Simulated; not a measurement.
We consider MnF3 (C2/c, No. 15; start mp-556560), described by r²SCAN-D4 (PAW).

Numerical settings: plane-wave cutoff 500 eV, 10×10×10 k mesh, Fermi–Dirac smearing 0.05 eV, ferromagnetic start, scalar-relativistic PAW data made under PBE.

Cell (relaxed at this level):

```
CELL_PARAMETERS angstrom
      4.47269    -2.61805     0.01085
      4.47269     2.61805     0.01085
     -2.97472     0.00000     4.42514
ATOMIC_POSITIONS crystal
  Mn 0.00000 0.50000 0.00000
  Mn 0.50000 0.00000 0.50000
  F  0.33424 0.66576 0.25000
  F  0.66576 0.33424 0.75000
  F  0.15978 0.25496 0.24207
  F  0.84022 0.74504 0.75793
  F  0.74504 0.84022 0.25793
  F  0.25496 0.15978 0.74207
```

### Question
Predict the magnetic moment (largest site, within a sphere).

### Answer

- magnetic moment (largest site, within a sphere): 3.34 μB

Note: the ferromagnetic order was assumed, not searched for or taken from measurement; the relaxation could not lower the start's symmetry, so the cell can be a saddle point above a distorted one.

Moments are spin moments. The whole cell holds 8.0 μB; the spheres leave out part of it.

Computed values are for the static lattice.

It cost around 120 core-minutes (rough) of CPU time.

The start is a Materials Project structure with two formula units per primitive cell. It is not the known phase of MnF3, which has the same space group but a larger cell.
